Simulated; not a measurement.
# HfO₂ in the fluorite structure (space group Fm-3m, No. 225)

```cif
data_HfO2
_chemical_formula_sum 'Hf1 O2'
_space_group_name_H-M_alt 'P 1'
_space_group_IT_number 1
_cell_length_a 3.56702
_cell_length_b 3.56702
_cell_length_c 3.56702
_cell_angle_alpha 60.000
_cell_angle_beta 60.000
_cell_angle_gamma 60.000
loop_
_space_group_symop_operation_xyz
  'x, y, z'
loop_
_atom_site_label
_atom_site_type_symbol
_atom_site_fract_x
_atom_site_fract_y
_atom_site_fract_z
_atom_site_occupancy
Hf1 Hf 0.00000 0.00000 0.00000 1
O1 O 0.25000 0.25000 0.25000 1
O2 O 0.75000 0.75000 0.75000 1
```

Level of theory: PBEsol, PAW, cutoff 420 eV, no SOC, earlier PAW set. k-mesh 11×11×11 (Γ-centred); smearing 0.05 eV (Fermi–Dirac).

| Item | Result |
|---|---|
| Volume per atom | 10.70 Å³ |
| Density | 10.89 g/cm³ |
| Band gap | 3.69 eV, direct at X |
| Electron mass (principal values) | 0.70, 0.70, 1.1 mₑ |
| Total energy | -5575.284 eV/atom (σ→0; compares only within this code and set-up) |

With Hf present, leaving out spin-orbit coupling can change the band edges. Effective masses come from finite differences of ±0.01 Å⁻¹. Stability against distortions was not tested. This is not the structure that HfO2 has at room temperature and ambient pressure.
